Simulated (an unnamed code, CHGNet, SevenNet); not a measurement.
**ZrGe₂ (Cmcm, No. 63, 6 atoms in the cell; start mp-2430): properties by level of theory**

| level (code) | equilibrium volume per atom (Å³/atom) | formation enthalpy (eV/atom) |
|---|---|---|
| CHGNet 0.3.0 | 18.65 | -0.734 |
| SevenNet-0 | 18.65 | -0.607 |
| SevenNet-l3i5 | 18.56 | -0.601 |
| LDA (unnamed code) | 17.35 | -0.713 |
| PBE-D4 (unnamed code) | 18.00 | -0.673 |

Caveats: the relaxation could not lower the start's symmetry, so the cell can be a saddle point above a distorted one (CHGNet 0.3.0, SevenNet-0, SevenNet-l3i5, LDA, PBE-D4). The unnamed code's density-functional and Hartree–Fock values are scalar-relativistic unless marked +SOC, with PAW data made under PBE.

A start named mp-… is a Materials Project structure, which need not be a measured phase.

The unnamed code is a first-principles code.
